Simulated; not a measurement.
Start of a relaxation of (GaN)7/(BeS)7 zinc blende (110) superlattice on BeS (GaN held in this type, which need not be the stable form):

```yaml
crystal:
  lattice:
    - [3.44791, 0.00000, 0.00000]
    - [0.00000, 4.87601, 0.00000]
    - [0.00000, 0.00000, 22.78737]
  atoms:
    - { symbol: Ga, position: [0.00000, 0.00000, 0.00000] }
    - { symbol: N, position: [0.50000, 0.25000, 0.00000] }
    - { symbol: Ga, position: [0.50000, 0.50000, 0.06720] }
    - { symbol: N, position: [0.00000, 0.75000, 0.06720] }
    - { symbol: Ga, position: [0.00000, 0.00000, 0.13441] }
    - { symbol: N, position: [0.50000, 0.25000, 0.13441] }
    - { symbol: Ga, position: [0.50000, 0.50000, 0.20161] }
    - { symbol: N, position: [0.00000, 0.75000, 0.20161] }
    - { symbol: Ga, position: [0.00000, 0.00000, 0.26881] }
    - { symbol: N, position: [0.50000, 0.25000, 0.26881] }
    - { symbol: Ga, position: [0.50000, 0.50000, 0.33602] }
    - { symbol: N, position: [0.00000, 0.75000, 0.33602] }
    - { symbol: Ga, position: [0.00000, 0.00000, 0.40322] }
    - { symbol: N, position: [0.50000, 0.25000, 0.40322] }
    - { symbol: Be, position: [0.50000, 0.50000, 0.47465] }
    - { symbol: S, position: [0.00000, 0.75000, 0.47465] }
    - { symbol: Be, position: [0.00000, 0.00000, 0.55030] }
    - { symbol: S, position: [0.50000, 0.25000, 0.55030] }
    - { symbol: Be, position: [0.50000, 0.50000, 0.62596] }
    - { symbol: S, position: [0.00000, 0.75000, 0.62596] }
    - { symbol: Be, position: [0.00000, 0.00000, 0.70161] }
    - { symbol: S, position: [0.50000, 0.25000, 0.70161] }
    - { symbol: Be, position: [0.50000, 0.50000, 0.77726] }
    - { symbol: S, position: [0.00000, 0.75000, 0.77726] }
    - { symbol: Be, position: [0.00000, 0.00000, 0.85292] }
    - { symbol: S, position: [0.50000, 0.25000, 0.85292] }
    - { symbol: Be, position: [0.50000, 0.50000, 0.92857] }
    - { symbol: S, position: [0.00000, 0.75000, 0.92857] }
```

The numbers are results of PBE (plane waves to 420 eV, PAW), not measurements. No spin–orbit coupling. Its k-point mesh 7×5×1, Fermi–Dirac width 0.01 eV.

Held fixed: cell quantities a, b, angles; free forces relaxed under 0.02 eV/Å.

Question: What does it relax into, and how much energy is released?

Answer: The energy falls by 2.437 eV, and the end has space group Pmm2, which the start had and the run cannot lower.

```yaml
crystal:
  lattice:
    - [3.44791, 0.00000, 0.00000]
    - [0.00000, 4.87601, 0.00000]
    - [0.00000, 0.00000, 22.96135]
  atoms:
    - { symbol: Ga, position: [0.00000, 0.04520, 0.00050] }
    - { symbol: N, position: [0.50000, 0.27129, 0.99624] }
    - { symbol: Ga, position: [0.50000, 0.53388, 0.06403] }
    - { symbol: N, position: [0.00000, 0.77629, 0.06582] }
    - { symbol: Ga, position: [0.00000, 0.03246, 0.13387] }
    - { symbol: N, position: [0.50000, 0.27760, 0.13303] }
    - { symbol: Ga, position: [0.50000, 0.53206, 0.20161] }
    - { symbol: N, position: [0.00000, 0.77643, 0.20161] }
    - { symbol: Ga, position: [0.00000, 0.03246, 0.26935] }
    - { symbol: N, position: [0.50000, 0.27760, 0.27019] }
    - { symbol: Ga, position: [0.50000, 0.53388, 0.33919] }
    - { symbol: N, position: [0.00000, 0.77629, 0.33740] }
    - { symbol: Ga, position: [0.00000, 0.04520, 0.40272] }
    - { symbol: N, position: [0.50000, 0.27129, 0.40698] }
    - { symbol: Be, position: [0.50000, 0.45550, 0.46921] }
    - { symbol: S, position: [0.00000, 0.72077, 0.47872] }
    - { symbol: Be, position: [0.00000, 0.97224, 0.55309] }
    - { symbol: S, position: [0.50000, 0.22250, 0.55020] }
    - { symbol: Be, position: [0.50000, 0.47093, 0.62597] }
    - { symbol: S, position: [0.00000, 0.72067, 0.62703] }
    - { symbol: Be, position: [0.00000, 0.97145, 0.70161] }
    - { symbol: S, position: [0.50000, 0.22139, 0.70161] }
    - { symbol: Be, position: [0.50000, 0.47093, 0.77725] }
    - { symbol: S, position: [0.00000, 0.72067, 0.77619] }
    - { symbol: Be, position: [0.00000, 0.97224, 0.85013] }
    - { symbol: S, position: [0.50000, 0.22250, 0.85302] }
    - { symbol: Be, position: [0.50000, 0.45550, 0.93401] }
    - { symbol: S, position: [0.00000, 0.72077, 0.92449] }
```
